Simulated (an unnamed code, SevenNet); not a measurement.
**Fluorite NiSi2: enthalpy of formation by level of theory**

No measured value is used here.

```json
[
 {"level (code)": "SevenNet-l3i5", "value (eV/atom)": "-0.361"},
 {"level (code)": "LDA (unnamed code)", "value (eV/atom)": "[?]"},
 {"level (code)": "PBE (unnamed code)", "value (eV/atom)": "-0.353"},
 {"level (code)": "PBE-D3(BJ) (unnamed code)", "value (eV/atom)": "-0.432"},
 {"level (code)": "HSE06 (unnamed code)", "value (eV/atom)": "-0.357"}
]
```

Question: What belongs in the gaps?

Answer: 
- LDA (unnamed code), value (eV/atom): -0.468

HSE06: exact exchange on metals is sensitive to the k mesh and can open a false gap. Each level is taken at its own relaxed cell, except for HSE06's fcc nickel reference, which is a single-point run without relaxation. The unnamed code's density-functional and Hartree–Fock values are scalar-relativistic unless marked +SOC, with PAW data made under PBE.

Machine-learned potentials (SevenNet-l3i5) are trained on DFT data: a solid inside that data is no test of them.
